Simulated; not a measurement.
Starting geometry of a relaxation of a model of amorphous carbon (C64), as a relaxation without the moments of this run left it. It is a model cell: composition and starting density were chosen by hand, and all elements were melted together.

```
CELL_PARAMETERS angstrom
      8.32305     0.06543    -0.17848
      0.06543     8.67719     0.18390
     -0.17848     0.18390     8.81472
ATOMIC_POSITIONS crystal
  C  0.64524 0.30468 0.93776
  C  0.12742 0.35905 0.87358
  C  0.71700 0.67561 0.73931
  C  0.17783 0.81379 0.69945
  C  0.61003 0.25736 0.78814
  C  0.78160 0.74152 0.27087
  C  0.85583 0.41634 0.20982
  C  0.22208 0.53955 0.62802
  C  0.78618 0.00718 0.68413
  C  0.23820 0.44012 0.50715
  C  0.91936 0.67936 0.35406
  C  0.54616 0.11435 0.51521
  C  0.47750 0.85968 0.09150
  C  0.21117 0.21438 0.37127
  C  0.72263 0.45008 0.94930
  C  0.15571 0.19746 0.81805
  C  0.29441 0.27997 0.49884
  C  0.65063 0.99391 0.58715
  C  0.23256 0.87916 0.97871
  C  0.00378 0.36028 0.16357
  C  0.58650 0.17582 0.03118
  C  0.42083 0.12330 0.99082
  C  0.80052 0.38405 0.38115
  C  0.83871 0.47506 0.52307
  C  0.43617 0.75878 0.81951
  C  0.57499 0.73966 0.78346
  C  0.80026 0.74871 0.60290
  C  0.80406 0.42671 0.67559
  C  0.45294 0.21981 0.74168
  C  0.08393 0.41146 0.01901
  C  0.70916 0.66403 0.14303
  C  0.76420 0.27028 0.70918
  C  0.89839 0.88297 0.66874
  C  0.60338 0.13866 0.36137
  C  0.86917 0.63253 0.50170
  C  0.15686 0.47945 0.36123
  C  0.70086 0.07637 0.12233
  C  0.08906 0.63989 0.30878
  C  0.42575 0.20478 0.58089
  C  0.19914 0.05602 0.36587
  C  0.56835 0.74368 0.09389
  C  0.12553 0.34233 0.28978
  C  0.75750 0.51287 0.09714
  C  0.98207 0.94855 0.10261
  C  0.05328 0.93267 0.70041
  C  0.33679 0.18101 0.84988
  C  0.19967 0.61430 0.88731
  C  0.65376 0.01753 0.27178
  C  0.16079 0.75981 0.42348
  C  0.37234 0.97246 0.03041
  C  0.18245 0.91389 0.38599
  C  0.18804 0.70561 0.58402
  C  0.19569 0.49614 0.78728
  C  0.69086 0.86141 0.50169
  C  0.13555 0.57127 0.02901
  C  0.10884 0.68081 0.13796
  C  0.86668 0.14113 0.72292
  C  0.69240 0.27089 0.38273
  C  0.75872 0.52673 0.79556
  C  0.69472 0.86761 0.34511
  C  0.10318 0.84310 0.07670
  C  0.04269 0.10181 0.74991
  C  0.85567 0.02897 0.09195
  C  0.26830 0.76961 0.85354
```

These are PBE, scalar-relativistic without spin-orbit coupling (plane waves to 420 eV, PAW) values and carry that method's errors. Sampling: one k-point at (1/4, 1/4, 1/4); Fermi-Dirac width 0.01 eV; collinear spin, started from moments on atoms (at the end a net moment of 0.0 μB). The cell may change its shape at fixed volume.

Neighbours within C-C 1.74 Å count as bonded.

Question: What does the relaxation do?

Answer: Almost nothing, since the start was already nearly relaxed: the energy changes by less than 1 meV/atom in 3 steps, the atoms hardly move, and the largest force component goes from 0.04 to 0.027 eV/Å. Self-consistency was reached. Stress components of up to 2.6 GPa stay. Mean coordination at one set of cut-offs (metal atoms count anions alone where O, N, F or Cl are present): C 2.91 to 2.91.
